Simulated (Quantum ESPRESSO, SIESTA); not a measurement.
A SIESTA input for a self-consistent single point of RuAl (P1, 2 atoms in the cell) (DFT, GGA PBE, numerical atomic orbitals DZP, PseudoDojo PBE standard norm-conserving potentials (rewritten from UPF to PSML)):

```
# files in the folder: Al.psml Ru.psml (PseudoDojo PBE standard)
SystemName  RuAl
SystemLabel rual

NumberOfAtoms                2
NumberOfSpecies              2
%block ChemicalSpeciesLabel
  1 13 Al
  2 44 Ru
%endblock ChemicalSpeciesLabel
LatticeConstant              1.0 Ang
%block LatticeVectors
     2.930200000    0.000000000    0.000000000
     0.000000000    2.930200000    0.000000000
     0.000000000    0.000000000    2.930200000
%endblock LatticeVectors
AtomicCoordinatesFormat      Bohr
%block AtomicCoordinatesAndAtomicSpecies
     2.755010510    2.724655166    2.738647861  1
     0.013627235    0.043982579    0.029989884  2
%endblock AtomicCoordinatesAndAtomicSpecies

XC.functional                GGA
XC.authors                   PBE
PAO.BasisSize                DZP
PAO.EnergyShift              0.005 Ry
MeshCutoff                   300 Ry
%block kgrid.MonkhorstPack
    7   0   0  0.0
    0   7   0  0.0
    0   0   7  0.0
%endblock kgrid.MonkhorstPack
OccupationFunction           MP
OccupationMPOrder            0
ElectronicTemperature        50.0 meV

MaxSCFIterations             150
SCF.Mixer.Method             Pulay
SCF.Mixer.Weight             0.2
SCF.Mixer.History            8
SCF.DM.Tolerance             1.0E-04
Diag.ParallelOverK           true
WriteForces                  true
Charge.Mulliken              end
```

Task: Translate this input to Quantum ESPRESSO.

Result: This is the input that was run; spellings and numerical settings could be chosen otherwise.

```fortran
&control
   calculation = 'scf'
   prefix = 'rual'
   outdir = './tmp'
   pseudo_dir = './'
   tprnfor = .true.
   tstress = .true.
/
&system
   ibrav = 0
   nat = 2
   ntyp = 2
   ecutwfc = 60
   ecutrho = 480
   occupations = 'smearing'
   smearing = 'gauss'
   degauss = 0.0036749
/
&electrons
   conv_thr = 1.0d-9
   mixing_beta = 0.3
/
ATOMIC_SPECIES
Al    26.9815  Al.pbe-n-kjpaw_psl.1.0.0.UPF
Ru   101.0700  Ru_ONCV_PBE-1.0.oncvpsp.upf
ATOMIC_POSITIONS angstrom
Al    1.4578887778    1.4418254214    1.4492300368
Ru    0.0072112222    0.0232745786    0.0158699632
K_POINTS automatic
7 7 7  0 0 0
CELL_PARAMETERS angstrom
   2.9302000000     0.0000000000     0.0000000000
   0.0000000000     2.9302000000     0.0000000000
   0.0000000000     0.0000000000     2.9302000000
```

Basis settings and potentials, where a program has them, do not carry over. This input uses DFT, PBE, plane waves, SSSP 1.1.2 efficiency (PBE) pseudopotentials.

The starting cell has typed, rounded lattice constants, without a prior relaxation at this level. Its atoms were displaced at random from the sites of space group no. 221. For this run, on top of that: lattice scaled by 0.98.
